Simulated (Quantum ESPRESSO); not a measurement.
Quantum ESPRESSO run on H₈PtO₆ (P1, 30 atoms in the cell): self-consistent single point

Computed with PBEsol, GBRV 1.5 ultrasoft (PBESOL) pseudopotentials (plane waves; Quantum ESPRESSO).

Input as run:

```fortran
&control
  calculation = 'scf',
  prefix = 'pwscf',
  outdir = './work',
  pseudo_dir = './',
  tprnfor = .true.,
  tstress = .true.,
/
&system
  ibrav = 0,
  nat = 30,
  ntyp = 3,
  ecutwfc = 40,
  ecutrho = 320,
  occupations = 'fixed',
  nbnd = 64,
/
&electrons
  conv_thr = 1e-10,
  mixing_beta = 0.4,
/
ATOMIC_SPECIES
H      1.0080  h_pbesol_v1.4.uspp.F.UPF
Pt   195.0840  pt_pbesol_v1.4.uspp.F.UPF
O     15.9990  o_pbesol_v1.2.uspp.F.UPF
ATOMIC_POSITIONS crystal
H     0.7237400000    0.1255400000    0.7481100000
H     0.4224200000    0.2068000000    0.8793100000
H     0.0870800000    0.3780900000    0.6738800000
H     0.4013700000    0.1010000000    0.1617300000
H     0.5165800000    0.8204000000    0.1701700000
H     0.1492900000    0.4474200000    0.3425300000
H     0.8673000000    0.5928700000    0.3517600000
H     0.6276100000    0.7490000000    0.9157500000
H     0.4562700000    0.4477000000    0.4924600000
H     0.4619200000    0.4474000000    0.9987200000
H     0.7399000000    0.6011100000    0.6057900000
H     0.1264900000    0.8092100000    0.8005200000
H     0.1753000000    0.7502100000    0.5096500000
H     0.8523300000    0.1389100000    0.2261400000
H     0.9745900000    0.0086600000    0.0220500000
H     0.9441800000    0.0447700000    0.4775800000
Pt    0.4984600000    0.0025600000    0.4999500000
Pt    0.9918000000    0.4774800000    0.0033800000
O     0.5784500000    0.0428800000    0.7580700000
O     0.9314900000    0.4032400000    0.7494800000
O     0.4090500000    0.9534900000    0.2404200000
O     0.0288700000    0.5625700000    0.2703900000
O     0.6423500000    0.6335800000    0.0195400000
O     0.3247500000    0.3444600000    0.4925200000
O     0.3499000000    0.3169000000    0.9921200000
O     0.6583700000    0.6546800000    0.4927800000
O     0.1085400000    0.7885700000    0.9357400000
O     0.1767200000    0.8918900000    0.5821400000
O     0.8721900000    0.1608300000    0.0807600000
O     0.8042000000    0.1306100000    0.4124600000
K_POINTS automatic
4 4 3  1 1 1
CELL_PARAMETERS angstrom
   5.6023390000     0.0000000000     0.0000000000
   0.8322170000     5.5947440000     0.0000000000
   0.5075250000     0.1375120000     7.3918440000
```

The program printed (abridged):

```
     G-vector sticks info
     --------------------
     sticks:   dense  smooth     PW     G-vecs:    dense   smooth      PW
     Sum        2853    1425    405               151193    53425    8071

     bravais-lattice index     =            0
     lattice parameter (alat)  =      10.5869  a.u.
     unit-cell volume          =    1563.5040 (a.u.)^3
     number of atoms/cell      =           30
     number of atomic types    =            3
     number of electrons       =       120.00
     number of Kohn-Sham states=           64
     kinetic-energy cutoff     =      40.0000  Ry
     charge density cutoff     =     320.0000  Ry
     scf convergence threshold =      1.0E-10
     mixing beta               =       0.4000
     number of iterations used =            8  plain     mixing
     Exchange-correlation= SLA  PW   PSX  PSC
                           (   1   4  10   8   0   0   0)

     crystal axes: (cart. coord. in units of alat)
               a(1) = (   1.000000   0.000000   0.000000 )
               a(2) = (   0.148548   0.998644   0.000000 )
               a(3) = (   0.090592   0.024545   1.319421 )

     reciprocal axes: (cart. coord. in units 2 pi/alat)
               b(1) = (  1.000000 -0.148750 -0.065893 )
               b(2) = (  0.000000  1.001358 -0.018628 )
               b(3) = (  0.000000  0.000000  0.757908 )

     ./h_pbesol_v1.4.uspp.F.UPF
     Pseudo is Ultrasoft, Zval =  1.0
     Using radial grid of  615 points,  2 beta functions with:
     Q(r) pseudized with  8 coefficients,  rinner =    0.700

     ./pt_pbesol_v1.4.uspp.F.UPF
     Pseudo is Ultrasoft + core correction, Zval = 16.0
     Using radial grid of  985 points,  6 beta functions with:
     Q(r) pseudized with  8 coefficients,  rinner =    1.300   1.300   1.300
                                                       1.300   1.300

     ./o_pbesol_v1.2.uspp.F.UPF
     Pseudo is Ultrasoft + core correction, Zval =  6.0
     Using radial grid of  737 points,  5 beta functions with:
     Q(r) pseudized with  8 coefficients,  rinner =    0.900   0.900   0.900
                                                       0.900   0.900

     atomic species   valence    mass     pseudopotential
     H                 1.00     1.00800     H ( 1.00)
     Pt               16.00   195.08400     Pt( 1.00)
     O                 6.00    15.99900     O ( 1.00)

     No symmetry found

   Cartesian axes

     site n.     atom                  positions (alat units)
         1        H      tau(   1) = (   0.8101612   0.1437325   0.9870721  )
         2        H      tau(   2) = (   0.5327979   0.2281027   1.1601801  )
         3        H      tau(   3) = (   0.2042924   0.3941181   0.8891315  )
         4        H      tau(   4) = (   0.4310247   0.1048328   0.2133900  )
         5        H      tau(   5) = (   0.6538649   0.8234647   0.2245259  )
         6        H      tau(   6) = (   0.2467838   0.4552210   0.4519413  )
   [... 19 lines left out ...]
        26        O      tau(  26) = (   0.8002632   0.6658880   0.6501843  )
        27        O      tau(  27) = (   0.3104508   0.8104691   1.2346351  )
        28        O      tau(  28) = (   0.3619456   0.9049698   0.7680878  )
        29        O      tau(  29) = (   0.9033972   0.1625943   0.1065564  )
        30        O      tau(  30) = (   0.8609673   0.1405570   0.5442084  )

     number of k points=    24
                       cart. coord. in units 2pi/alat
        k(    1) = (   0.1250000   0.1065760   0.1157529), wk =   0.0833333
        k(    2) = (   0.1250000   0.1065760  -0.3895193), wk =   0.0833333
        k(    3) = (   0.1250000   0.1065760  -0.1368832), wk =   0.0833333
   [... 21 lines left out ...]

     Dense  grid:   151193 G-vectors     FFT dimensions: (  64,  64,  80)

     Smooth grid:    53425 G-vectors     FFT dimensions: (  45,  45,  60)

     Initial potential from superposition of free atoms

     starting charge     118.9998, renormalised to     120.0000

     negative rho (up, down):  3.654E-01 0.000E+00

     Self-consistent Calculation

     iteration #  1     ecut=    40.00 Ry     beta= 0.40
     Davidson diagonalization with overlap
     ethr =  1.00E-02,  avg # of iterations =  2.0

     negative rho (up, down):  3.482E-01 0.000E+00

     total energy              =    -824.48883048 Ry
     estimated scf accuracy    <       6.86311779 Ry

     iteration #  2     ecut=    40.00 Ry     beta= 0.40
     Davidson diagonalization with overlap
     ethr =  5.72E-03,  avg # of iterations =  3.2

     negative rho (up, down):  3.524E-01 0.000E+00

     total energy              =    -826.19409829 Ry
     estimated scf accuracy    <       1.98669011 Ry

     iteration #  3     ecut=    40.00 Ry     beta= 0.40
     Davidson diagonalization with overlap
     ethr =  1.66E-03,  avg # of iterations =  2.0

     negative rho (up, down):  3.502E-01 0.000E+00

     total energy              =    -826.54875796 Ry
     estimated scf accuracy    <       0.12248122 Ry

   [... 10 blocks of this kind left out ...]

     iteration # 14     ecut=    40.00 Ry     beta= 0.40
     Davidson diagonalization with overlap
     ethr =  1.59E-12,  avg # of iterations =  2.0

     negative rho (up, down):  3.486E-01 0.000E+00

     total energy              =    -826.55844388 Ry
     estimated scf accuracy    <          1.9E-10 Ry

     iteration # 15     ecut=    40.00 Ry     beta= 0.40
     Davidson diagonalization with overlap
     ethr =  1.61E-13,  avg # of iterations =  2.0

     negative rho (up, down):  3.486E-01 0.000E+00

     End of self-consistent calculation

          k = 0.1250 0.1066 0.1158 (  6678 PWs)   bands (ev):

   -49.6382 -49.5469 -49.5072 -49.4400 -49.3230 -49.2839 -16.9646 -16.4016
   -16.1321 -15.6260 -15.2133 -15.1919 -14.9055 -14.7338 -14.4110 -14.3189
   -14.1804 -13.8515  -4.8585  -4.6840  -4.1560  -3.9844  -3.7298  -3.5056
    -3.3803  -3.1857  -3.0890  -2.8128  -2.7165  -2.4343  -2.3211  -2.0812
    -1.8363  -1.3852  -0.9032  -0.5968  -0.4696  -0.3419  -0.2129  -0.1750
     0.0026   0.4000   0.5521   0.7427   0.8919   1.0847   1.1014   1.4712
     1.6918   1.8951   1.9713   2.0671   2.1239   2.3258   2.4322   3.0222
     3.0878   3.1647   3.5532   3.5927   5.8464   6.4385   6.5486   6.9036

          k = 0.1250 0.1066-0.3895 (  6696 PWs)   bands (ev):

   -49.6382 -49.5469 -49.5072 -49.4400 -49.3230 -49.2839 -16.9283 -16.4497
   -16.1173 -15.6083 -15.3129 -15.1362 -14.9437 -14.7823 -14.3613 -14.2018
   -14.0913 -13.9980  -4.8308  -4.6505  -4.1071  -3.9382  -3.6540  -3.5492
    -3.2960  -3.2094  -3.0539  -2.9129  -2.7777  -2.5244  -2.3814  -2.2479
    -1.9233  -1.4715  -0.7198  -0.6009  -0.4580  -0.3104  -0.0885  -0.0128
     0.0632   0.4124   0.4831   0.7045   0.8484   1.0278   1.1585   1.3598
     1.5565   1.8792   2.0032   2.0601   2.1048   2.3322   2.6525   3.0100
     3.0487   3.2399   3.4884   3.5172   6.1073   6.3172   6.5036   6.8242

   [... 22 blocks of this kind left out ...]

     highest occupied, lowest unoccupied level (ev):     3.7147    5.8423

!    total energy              =    -826.55844388 Ry
     estimated scf accuracy    <          6.2E-11 Ry

     The total energy is the sum of the following terms:
     one-electron contribution =    -411.56604608 Ry
     hartree contribution      =     259.74374431 Ry
     xc contribution           =    -210.36204489 Ry
     ewald contribution        =    -464.37409722 Ry

     convergence has been achieved in  15 iterations

     negative rho (up, down):  3.486E-01 0.000E+00

     Forces acting on atoms (cartesian axes, Ry/au):

     atom    1 type  1   force =     0.01615370    0.00946871   -0.00209828
     atom    2 type  1   force =     0.00260604   -0.00565609   -0.00787525
     atom    3 type  1   force =     0.01582607   -0.00350716   -0.01005936
     atom    4 type  1   force =     0.00128472    0.01597566   -0.01132484
     atom    5 type  1   force =     0.00819301   -0.01239325   -0.00877311
     atom    6 type  1   force =     0.00788116   -0.00876105    0.00680472
   [... 19 lines left out ...]
     atom   26 type  3   force =    -0.01283093    0.01834629   -0.01680142
     atom   27 type  3   force =    -0.00976906   -0.01400381    0.02210948
     atom   28 type  3   force =     0.01511630    0.02086460    0.00771450
     atom   29 type  3   force =     0.00064417    0.02244852   -0.00853951
     atom   30 type  3   force =    -0.02815739    0.00260469   -0.00375656

     Total force =     0.116442     Total SCF correction =     0.000022

     negative rho (up, down):  3.486E-01 0.000E+00
          total   stress  (Ry/bohr**3)                   (kbar)     P=      -33.13
  -0.00023398  -0.00000239  -0.00000827          -34.42       -0.35       -1.22
  -0.00000239  -0.00022805  -0.00001366           -0.35      -33.55       -2.01
  -0.00000827  -0.00001366  -0.00021367           -1.22       -2.01      -31.43

   JOB DONE.
```

The run converged in 15 iterations.

The starting cell comes from a database of computed structures (which also holds hypothetical and non-ambient phases and stackings), without a prior relaxation at this level. Its lattice was rescaled by a random factor within 2.5 % of one. Spin-orbit coupling is off. With a pressure of about -3 GPa the cell is away from its equilibrium volume at this level. The shifted mesh does not hold Γ, so a gap read on it misses any band edge there.

Cost on one core of a shared machine: roughly 6 min.
